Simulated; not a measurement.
Structures of equal composition on the (100) surface of rock-salt TaC: a layer of Ag, one atom over each C; a layer of Ag, one atom over each Ta. The slabs share one bottom face, and each structure is named by its start. These are constructed structures in small cells; real faces may alloy, dewet or reconstruct in larger ones, and not all known structures of the face are among them. Slabs of about 14 Å with all that they carry, Fermi-Dirac smearing of 0.1 eV. Bottom of the slabs: a bare face, its two planes held. Relaxed from the named starts with such symmetry as they have, on meshes of like density; energies extrapolated to zero smearing; no spin-orbit coupling, no U. Spin-polarised runs, if any, are marked in brackets, and their order is one that fits the cell; the others ran without spin.

Host crystal: rock-salt TaC, a metal or without a clear band gap (PBE).

Calculation: PBE (plane waves to 420 eV, PAW).

Q: Rank these by energy per 1x1 cell (lowest first), as PBE gives it.

A: a layer of Ag, one atom over each C (0.000 eV), a layer of Ag, one atom over each Ta (0.272 eV)
